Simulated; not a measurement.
Start from TiAl (space group P4/mmm, No. 123; a = 2.824 Å, c = 4.075 Å; relaxed with 0.1 eV smearing). Axes: x, y, z lie along a, b, c of the conventional cell.

Method: PBE, PAW, cutoff 420 eV, no spin-orbit coupling, earlier PAW set.

Base values:

The pressure is 0.0 GPa and the shortest interatomic distance comes out as 2.824 Å.

The change: biaxial strain −1.20 %, plane normal [001], relaxed out of plane (Cartesian); in-plane vectors clamped, the third vector and the atoms free.

Q: Predict the new pressure.

A: The pressure (mean of the normal stresses, compression positive) goes from zero to 1.4 GPa.

Whether these cells are dynamically stable was not tested. All final runs are without spin polarisation.
